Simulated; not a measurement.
The parent structure is SrRuO3 in the cubic perovskite structure (space group Pm-3m, No. 221; a = 3.9071 Å; ferromagnetic; a cell from a computed database, its experimental status unchecked).

Level of theory: PBEsol, PAW, 420 eV (no SOC).

Base values:

The magnetic state is ferromagnetic. The lattice parameter a is 3.907 Å.

One thing is altered: cell and atoms relaxed at a pressure of 1.5 GPa.

Problem. Predict the new magnetic state and lattice parameter a.

Solution. The magnetic state stays ferromagnetic; the lattice parameter a shrinks by 0.010 Å, from 3.907 Å to 3.897 Å.

The magnetic state is the one reached from the starting moments; the real material's order can differ, and small cells can't hold many antiferromagnetic ones. Load acts through the strain it causes; cell and atoms are relaxed under it. Whether these cells are dynamically stable was not tested. No Hubbard U is applied, and correlation can decide whether such a compound is a metal. Many cubic perovskites are stable only at high temperature; tilts and polar distortions were not tested.
